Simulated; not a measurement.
Ca2ZnN2 (I4/mmm, No. 139), treated with PBE (PAW).

Run with plane-wave cutoff 500 eV, 16×16×16 k mesh, Fermi–Dirac smearing 0.05 eV, scalar-relativistic PAW data made under PBE.

Cell (relaxed at this level):

```xyz
5
Lattice="-1.7976 1.7976 6.2925 1.7976 -1.7976 6.2925 1.7976 1.7976 -6.2925" Properties=species:S:1:pos:R:3 pbc="T T T"
Zn     0.0000     0.0000     0.0000
Ca     0.0000     0.0000     4.2361
Ca     0.0000     0.0000     8.3490
N      0.0000     0.0000     1.8387
N      0.0000     0.0000    10.7463
```

**Question.** Predict the band gap.

**Answer.** 
* **band gap**: 0.77 eV (on the SCF k mesh)

Measured, for comparison: band gap 1.6 eV (temperature not stated, not corrected to a static lattice; as tabulated in Kumar and Gautam (2023), arXiv:2209.12458). Computed (rounded) less measured: band gap -0.83 eV.

The computed numbers hold no vibrational or temperature effects.

The program is an electronic-structure code.
